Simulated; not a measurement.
Results of r²SCAN (plane waves, PAW) for MgSe (F-43m, No. 216, 2 atoms in the cell; start mp-13031; a measured phase of this formula has another space group).

Numerical settings: plane-wave cutoff 560 eV, 10×10×10 k mesh, Fermi–Dirac smearing 0.01 eV, scalar-relativistic PAW data made under PBE.

Cell (relaxed at this level):

Space group F-43m (No. 216); a = b = c = 5.9465 Å, α = β = γ = 90.00°

```json
[
 {"atom": "Mg", "site": "4a", "symmetry": "-43m", "x": "0.0000", "y": "0.0000", "z": "0.0000"},
 {"atom": "Se", "site": "4c", "symmetry": "-43m", "x": "0.2500", "y": "0.2500", "z": "0.2500"}
]
```
(The calculation used a cell of 2 atoms; values per cell refer to that cell.)

Problem. Estimate the band gap and bulk modulus that the calculation returns.

Solution. 
* **band gap**: 3.34 eV (on the SCF k mesh)
* **bulk modulus**: 49.7 GPa

Note: the relaxation could not lower the start's symmetry, so the cell can be a saddle point above a distorted one; the bulk modulus is −V dP/dV from two relaxed cells at ±2 % in volume.

Spin–orbit coupling is not included.

Computed values are for the static lattice.

A start named mp-… is a Materials Project structure, which need not be a measured phase.
